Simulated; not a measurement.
A geometry from early in the relaxation of the (100) surface of monoclinic HfO2 in its 1x1 cell (cut with top plane 2 Hf, bottom plane 2 Hf), relaxed from an ideal cut (the real face may reconstruct), outermost plane spacing 0.88 Å in the ideal cut (one of several cuts of this face), with 2 Hf a cell over the bulk's ratio.

Host crystal: monoclinic HfO2, with a band gap (PBE, scalar-relativistic without spin-orbit coupling).

```xyz
32
Lattice="5.2120 0.0000 0.0000 0.0000 5.3525 0.0000 0.0000 0.0000 28.5000" Properties=species:S:1:pos:R:3 pbc="T T T"
Hf     0.2099     0.9367     8.1394
Hf     2.3961     3.6130     8.1394
O      3.9013     4.8776     8.9294
O      3.9167     2.2014     8.9294
O      1.3079     2.3426     9.4338
O      1.2981     5.0189     9.4338
Hf     2.8320     0.9341    10.3000
Hf     4.9860     3.6103    10.3000
O      3.5006     2.6764    11.3641
O      4.3174     0.0001    11.3641
O      0.8961     3.6173    12.0419
O      1.7099     0.9411    12.0419
Hf     0.2233     0.0092    13.1078
Hf     2.3827     2.6854    13.1078
O      3.8708     3.9719    13.9924
O      3.9473     1.2957    13.9924
O      1.2648     1.4580    14.5076
O      1.3413     4.1343    14.5076
Hf     2.8293     0.0683    15.3922
Hf     4.9887     2.7445    15.3922
O      3.5021     1.8126    16.4581
O      4.3159     4.4889    16.4581
O      0.8946     2.7536    17.1360
O      1.7114     0.0773    17.1360
Hf     0.2260     4.4959    18.2000
Hf     2.3801     1.8196    18.2000
O      3.9139     3.0873    19.0662
O      3.9041     0.4110    19.0662
O      1.2953     0.5523    19.5706
O      1.3107     3.2285    19.5706
Hf     2.8159     4.4932    20.3606
Hf     5.0021     1.8169    20.3606
```

Slab: 32 atoms, Hf12O20, 12.5 Å thick at the start; k 5x5x1, smearing 0.025 eV, dipole-corrected; one frame; start symmetry kept, larger cells not searched; no spin (no spin-polarised run to compare, though such a face may carry moments), no spin-orbit, no U.

Question: Which of the free atoms feel forces over three tenths of the largest in PBE, and what are they?

Answer: 

```json
[
 {"atom": "O3", "Fx (eV/Å)": "-0.24", "Fy": "0.14", "Fz": "-0.20"},
 {"atom": "O4", "Fx (eV/Å)": "0.24", "Fy": "0.14", "Fz": "-0.20"},
 {"atom": "O29", "Fx (eV/Å)": "-0.24", "Fy": "-0.14", "Fz": "0.20"},
 {"atom": "O30", "Fx (eV/Å)": "0.24", "Fy": "-0.14", "Fz": "0.20"},
 {"atom": "Hf7", "Fx (eV/Å)": "0.10", "Fy": "0.09", "Fz": "0.23"},
 {"atom": "Hf8", "Fx (eV/Å)": "-0.10", "Fy": "0.09", "Fz": "0.23"},
 {"atom": "Hf25", "Fx (eV/Å)": "0.10", "Fy": "-0.09", "Fz": "-0.23"},
 {"atom": "Hf26", "Fx (eV/Å)": "-0.10", "Fy": "-0.09", "Fz": "-0.23"},
 {"atom": "O5", "Fx (eV/Å)": "-0.14", "Fy": "-0.14", "Fz": "-0.13"},
 {"atom": "O6", "Fx (eV/Å)": "0.14", "Fy": "-0.14", "Fz": "-0.13"},
 {"atom": "O27", "Fx (eV/Å)": "-0.14", "Fy": "0.14", "Fz": "0.13"},
 {"atom": "O28", "Fx (eV/Å)": "0.14", "Fy": "0.14", "Fz": "0.13"},
 {"atom": "Hf1", "Fx (eV/Å)": "0.18", "Fy": "-0.06", "Fz": "0.04"},
 {"atom": "Hf2", "Fx (eV/Å)": "-0.18", "Fy": "-0.06", "Fz": "0.04"},
 {"atom": "Hf31", "Fx (eV/Å)": "0.18", "Fy": "0.06", "Fz": "-0.04"},
 {"atom": "Hf32", "Fx (eV/Å)": "-0.18", "Fy": "0.06", "Fz": "-0.04"}
]
```
